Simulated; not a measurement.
Reference: K2S (Fm-3m), PBEsol, rigid bands (plane waves, PAW, scalar-relativistic); geometry: cell and atoms relaxed with PBEsol.

```xyz
3
Lattice="0.0000 3.6679 3.6679 3.6679 0.0000 3.6679 3.6679 3.6679 0.0000" Properties=species:S:1:pos:R:3 pbc="T T T"
K      5.5019     5.5019     5.5019
K      1.8340     1.8340     1.8340
S      0.0000     0.0000     0.0000
```

- band gap: 2.35 eV
- electron conductivity mass: 0.36 mₑ
- hole conductivity mass: 12.0 mₑ
- Seebeck coefficient, n-type 1e19 cm⁻³: -175 μV/K

Question: Swap K for Rb, keeping the structure type. How do these values move?

Answer: Rb2S (Fm-3m): volume per atom 32.9 to 37.7 Å³; band gap falls (2.35 eV to 2.00 eV); electron conductivity mass falls (0.36 mₑ to 0.34 mₑ); hole conductivity mass falls (12.0 mₑ to 4.1 mₑ); Seebeck coefficient, n-type 1e19 cm⁻³ stays about the same (-175 μV/K to -169 μV/K).

Question: Swap K for Li, keeping the structure type. How do these values move?

Answer: Li₂S (Fm-3m): volume per atom 32.9 to 15.1 Å³; band gap rises (2.35 eV to 3.20 eV); electron conductivity mass rises (0.36 mₑ to 0.40 mₑ); hole conductivity mass falls (12.0 mₑ to 1.12 mₑ); Seebeck coefficient, n-type 1e19 cm⁻³ rises in size (-175 μV/K to -278 μV/K).

Question: Swap K for Na, keeping the structure type. How do these values move?

Answer: Na2S (Fm-3m): volume per atom 32.9 to 22.9 Å³; band gap stays about the same (2.35 eV to 2.43 eV); electron conductivity mass falls (0.36 mₑ to 0.29 mₑ); hole conductivity mass falls (12.0 mₑ to 2.8 mₑ); Seebeck coefficient, n-type 1e19 cm⁻³ falls in size (-175 μV/K to -151 μV/K).

Moves up to 5 % count as about the same. Masses are for dilute carriers at 300 K, harmonic means over directions unless an axis is named. Seebeck coefficients are for the stated density at 300 K, with one relaxation time for all states and whether or not that doping can be reached. Spin-orbit coupling is left out.

Formula and space group known from diffraction (Crystallography Open Database), not checked to be the room-temperature form: K2S (Fm-3m), Li2S (Fm-3m), Na2S (Fm-3m), Rb2S (Fm-3m).
